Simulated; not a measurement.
TiC (rock salt; ideal stoichiometry), cell Ti32C32, started from the crystal [in the run: it stayed crystalline; mean temperature 2229 K (target 2120 K); under uneven stress (diagonal components 0.8 GPa apart)]; MD at a mean temperature of 2229 K and a mean pressure of -0.2 GPa, 2.0 ps sampled (in preparation the cell's shape was held), k-points: one point, (1/4, 1/4, 1/4), no spin polarisation or spin-orbit coupling.

Prepared at the same level. The single k-point off the zone centre breaks the cell's symmetry and adds a spurious shear stress. On the run's last frame a denser k-mesh moved the forces by 0.112 eV/Å rms, the static pressure by -0.22 GPa and the free energy by -8 meV/atom, which is about how far such values are converged. Warnings of the run: stress scf threshold loose, symmetry auto disabled.

Q: What coordination of C (bonds up to C-Ti 3.02 Å); density; Ti-C-Ti angle does PBE give?

A: 
The coordination of C (bonds up to C-Ti 3.02 Å) comes out as 6.00 (6-fold 100 %), the density comes out as 4.58 g/cm³ and the Ti-C-Ti angle is mean 106°, spread 33°, most frequent near 88°.
